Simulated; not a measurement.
How far to go with the k-point mesh: BN (P3m1, 4 atoms in the cell)

```yaml
crystal:
  lattice:
    - [1.24574, -2.15768, 0.00000]
    - [1.24574, 2.15768, 0.00000]
    - [0.00000, 0.00000, 6.62670]
  atoms:
    - { symbol: B, position: [0.33333, 0.66667, 0.25755] }
    - { symbol: B, position: [0.66667, 0.33333, 0.75000] }
    - { symbol: N, position: [0.66667, 0.33333, 0.25000] }
    - { symbol: N, position: [0.33333, 0.66667, 0.75000] }
```

Method: PBE (plane waves, PAW).

Base settings: basis.ecutwfc = 420 eV; kpoints.mp_grid.grid = 11 11 4; hamiltonian.xc = pbe; hamiltonian.pseudopotentials = {kind: paw} (the program's default PAW files); scf.occupations.method = fermi_dirac; scf.occupations.width = 0.01 eV.

The second cell is the first with its lattice scaled by 0.98.

Only quantities that move along the ladder and can be compared are tabulated.

The count of work is k-points × plane waves × bands × iterations; it is no time. 

The starting cell has typed, rounded lattice constants, without a prior relaxation at this level. Its lattice was rescaled by up to half a per cent. One atom was moved a little off its site on purpose. In the base run, with a pressure of about 7 GPa the cell is away from its equilibrium volume at this level. The program's pressure includes its estimate of the finite-basis (Pulay) stress. A gap is left out here, as mesh or smearing make it unsure.

```csv
kpoints.mp_grid.grid,free energy less the last step's (meV/atom),energy of the compressed cell less the first (meV/atom),pressure (GPa),largest difference of a force vector from the last step's (eV/Å),count of work / last
3 3 1,72.71,52.67,7.59,0.042,0.0027
4 4 2,9.47,50.16,6.99,0.012,0.0073
5 5 2,3.65,50.73,7.13,0.001,0.0091
6 6 2,0.37,50.39,7.06,0.001,0.013
7 7 3,0.16,50.46,7.05,0.000,0.018
8 8 3,0.08,50.46,7.05,0.000,0.023
9 9 3,0.03,50.47,7.06,0.000,0.028
10 10 3,0.02,50.49,7.06,0.000,0.033
11 11 4,-0.01,50.48,7.06,0.000,0.053
12 12 4,0.01,50.47,7.06,0.000,0.063
13 13 5,0.00,50.51,7.06,0.000,0.083
14 14 5,0.01,50.49,7.05,0.000,0.094
16 16 6,0.01,50.49,7.05,0.000,0.15
18 18 6,0.01,50.50,7.06,0.000,0.18
20 20 7,0.00,50.50,7.06,0.000,0.25
22 22 7,0.01,50.49,7.05,0.000,0.30
24 24 8,0.00,50.50,7.06,0.000,0.41
27 27 9,0.00,50.50,7.06,0.000,0.56
29 29 10,0.00,50.50,7.06,0.000,0.72
33 33 11,0.00,50.50,7.06,0.000,1.0
```

Coarsest kpoints.mp_grid.grid that holds the pressure within 0.05 GPa of the last step, with all finer ones: 6 6 2, at 0.013 of the last step's count of work; the step before is off by 0.07 GPa.

Coarsest kpoints.mp_grid.grid that holds the energy of the compressed cell less the first within 0.2 meV/atom of the last step, with all finer ones: 6 6 2, at 0.013 of the last step's count of work; the step before is off by 0.23 meV/atom.

Coarsest kpoints.mp_grid.grid that holds the free energy within 2 meV/atom of the last step, with all finer ones: 6 6 2, at 0.013 of the last step's count of work; the step before is off by 3.6 meV/atom.

The energy difference between the two cells stays within 1 meV/atom of the last step's from 4 4 2 on, the total only from 6 6 2 on: much of the error is common to both cells and cancels.

Keys are those of the program.
